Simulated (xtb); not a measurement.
xtb 6.7.1, GFN1-xTB: B(Cl)(OH)2(HNMe2) (CNC.OB(O)Cl), 16 atoms. The geometry is a generated start, not checked to be a minimum at this level.

```yaml
run_flags: --grad
method: GFN1-xTB
"--acc": 1 (default)
"--etemp (K)": 300 (default)
basis_functions: 52
valence_electrons: 44
```

```xyz
16

B      0.6466    -0.1038    -1.0692
Cl     2.2049     0.4943    -0.1665
O      0.7662    -1.4407    -1.4719
H      1.4634    -1.9280    -1.0369
O      0.1514     0.7924    -2.0196
H      0.4249     0.5777    -2.9084
C     -0.6904     1.3537     0.6570
N     -0.5220    -0.0153     0.1706
C     -0.2841    -0.9559     1.2639
H     -1.5381     1.4249     1.3403
H      0.2225     1.6516     1.1691
H     -0.8385     2.0104    -0.1967
H     -1.3649    -0.2880    -0.3316
H     -1.0646    -0.8774     2.0221
H      0.6836    -0.7265     1.7095
H     -0.2609    -1.9694     0.8684
```

One run each on 1 thread. Values of broydamp tried: 0.02, 0.05, 0.1, 0.2, 0.4 (default), 0.6, 0.8, 1.

### Question
How does the count of SCC iterations change with broydamp, and where is it least?

### Answer
Fewest SCC iterations, within one of each other: 0.4 (default) with 10, 0.6 with 9, 0.8 with 10. The count rises to 17 at 0.02. All converge to one solution.

```csv
broydamp,SCC iterations,end
0.02,17,same solution
0.05,16,same solution
0.1,15,same solution
0.2,13,same solution
0.4 (default),10,same solution
0.6,9,same solution
0.8,10,same solution
1,12,same solution
```
